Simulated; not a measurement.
System: MoS₂ (P-6m2, No. 187, 3 atoms in the cell; start mp-1023924; a measured phase of this formula has another space group). Method: HSE06 (plane waves, PAW).

Input:

Input:
```yaml
crystal:
  lattice:
    - [3.1405747868, 0.0, 0.0]
    - [-1.5702873934, 2.7198175479, 0.0]
    - [0.0, 0.0, 17.3372778202]
  atoms:
    - { symbol: Mo, position: [0.0, 0.0, 0.0] }
    - { symbol: S, position: [0.3333333333, 0.6666666667, 0.0898867507] }
    - { symbol: S, position: [0.3333333333, 0.6666666667, 0.9101132493] }
basis:
  ecutwfc: 460
  ecutrho_ratio: 4
  xc_grid: 2
kpoints:
  mp_grid: { grid: [9, 9, 2] }
hamiltonian:
  xc: hse06
  dispersion: none
  pseudopotentials: { paw: { folder: ./paw }, kind: paw }
scf:
  occupations: { method: fermi_dirac, width: 0.01 }
  convergence: { dr2_threshold: 0.0000000003 }
output:
  forces: true
  stress: true
  eigenvalues: true
```

From the output:

```
WARN output.stress: scf.exx.energy_threshold = 1e-6 eV is looser than the 3e-8 eV advised for a stress under a hybrid functional (1e-8 eV for each atom of the …
Crystal: 3 atoms, lattice volume = 148.091 Å³
Basis set: ecut = 460 eV, 3397 PW (Γ), exchange–correlation on 48×48×250 points (8 copies of the dense FFT grid, shifted against one another)
Bands: 17, of which v1, the nominal top of the filled ones, is band 13 counted from 1 (12 counted from 0)
Symmetry: 12 space group operations
Space group: P-6m2 (ITA 187), of the structure as read, at distance tolerance 5.3e-5 Å
k-points: 24 of 162 (time reversal used)
Initial density: superposition of atomic densities (neutral atoms: chi_scale 0, normalization atom)
SCF iter   1: F=—  HF=-6764.240234 eV  |F-HF|=—  |Δ(HF+E_count)|=         —  Δρ=5.24e-2  dr2=6.12e0
SCF iter   2: F=—  HF=-6765.582516 eV  |F-HF|=—  |Δ(HF+E_count)|=    1.34e0  Δρ=7.17e-2  dr2=2.17e1
  ...
Crystal: 3 atoms, lattice volume = 148.091 Å³
Initial density: handed on by an earlier stage of this run
Crystal: 3 atoms, lattice volume = 148.091 Å³
SCF iter   5: F=—  HF=-6765.866139 eV  |F-HF|=—  |Δ(HF+E_count)|=   6.85e-9  Δρ=9.74e-7  dr2=1.63e-9
SCF iter   6: F=-6765.866139 eV  HF=-6765.866139 eV  |F-HF|=1.62e-10  |Δ(HF+E_count)|=  4.17e-10  Δρ=1.45e-7  dr2=2.63e-10
SCF 3 converged in 6 iterations: F = -6765.866139 eV  dr2 = 2.63e-10
Free energy (F): -6765.866139 eV
Internal energy: -6765.866139 eV  (E = F + TS)
E sigma→0 (E₀):  -6765.866139 eV
Fermi energy:    0.643256 eV
--- Forces (eV/Å), atoms counted from 1 ---
  atom   1  Mo     0.00000000     0.00000000    -0.00000000
  atom   2  S      0.00000000    -0.00000000    -0.16098647
  atom   3  S      0.00000000    -0.00000000     0.16098647
--- Stress (GPa, compression-positive) ---
        0.158316      -0.000000      -0.000000
        0.000000       0.158316       0.000000
       -0.000000       0.000000      -0.543401
  P = ⅓ Tr σ = -0.0756 GPa (-0.756 kbar)
```

The PAW data were made under PBE.

Note: cell and atoms aren't relaxed at this level (largest force component 0.16 eV/Å). Note: the cell holds a single MoS₂ layer with wide vacuum between its periodic images, so it models a monolayer, not the bulk; the stress in GPa is averaged over the vacuum too.

A start named mp-… is a Materials Project structure, which need not be a measured phase.

The program is a code for electronic structure.
